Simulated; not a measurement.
Surface energy of the (11-20) surface of alpha Ga2O3 (a metastable polymorph) in its 1x1 cell (cut with top plane 3 O, bottom plane 3 O), outermost plane spacing 0.23 Å in the ideal cut, worked from total energies, which count from the potentials' own zero.

These are PBE (plane waves to 420 eV, PAW) values and carry that method's errors.

Set-up: 50 atoms, Ga20O30, 12.1 Å thick at the start; mesh 5x4x1; 0.025 eV smearing; dipole correction on; all atoms relaxed; start symmetry kept, larger cells not searched; no spin, no spin-orbit, no U.

```
quantity                                                value
---------------------------------------------  --------------
slab, Ga20O30                                  -92692.6103 eV
bulk cell, Ga4O6, on the slab's in-plane mesh  -18539.8140 eV
area of one face                                    39.782 Å²
```

### Question
What surface energy follows, as the mean over the slab's two faces?

### Answer
the slab holds N = 5 bulk cells, so E(slab) − N·E(bulk) = 6.460 eV. Divided by 2A = 79.56 Å² this is 81.2 meV/Å², and with 1 eV/Å² = 16.02 J/m², γ = 1.30 J/m².
